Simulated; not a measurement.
Adsorption energy and surface dipole of F on the 1x1 (0001) surface of W2C (cut with top plane 3 W), one in a 1x1 cell, started at the site 'hollow W-W-W over C at depth 3.5 Å', worked from the runs' numbers; total energies count from the potentials' own zero.

Host crystal: W2C, a metal or without a clear band gap (PBE).

Level of theory: PBE (plane waves to 420 eV, PAW).

Model: 18-atom slab, 7.0 Å thick at the start under the adsorbate (thin: gaps and levels are the slab's own), 6x6x1 mesh, Fermi-Dirac 0.1 eV, dipole correction, 8 atoms held, the rest relaxed; symmetry of the start imposed; no spin, no spin-orbit, no U, no dispersion correction. At the end it is bonded to 3 W. In PBE this state lies 0.07 eV over the lowest of the starts that converged ('top W').

```csv
quantity,value
slab with the adsorbate,-126672.884 eV
"clean slab, same cell and mesh",-125863.580 eV
"reference, ½ F2(g)",-805.593 eV
area of the cell,23.80 Å²
change of the step from the bottom to the top vacuum level,-0.190 eV
```

Question: What is the adsorption energy against this reference?

Answer: E(slab + adsorbate) − E(slab) − E(reference) = -3.71 eV, so in this state the adsorbate is more stable than in the reference, at a coverage of 4.20 a nm².

Question: What dipole does adsorption add to the slab along the outward normal (Helmholtz relation, ε₀ = 0.005526 e/(V·Å))?

Answer: p = −ε₀·A·ΔV = 0.025 e·Å = 0.12 D; its positive end points to the vacuum, which lowers the vacuum level.
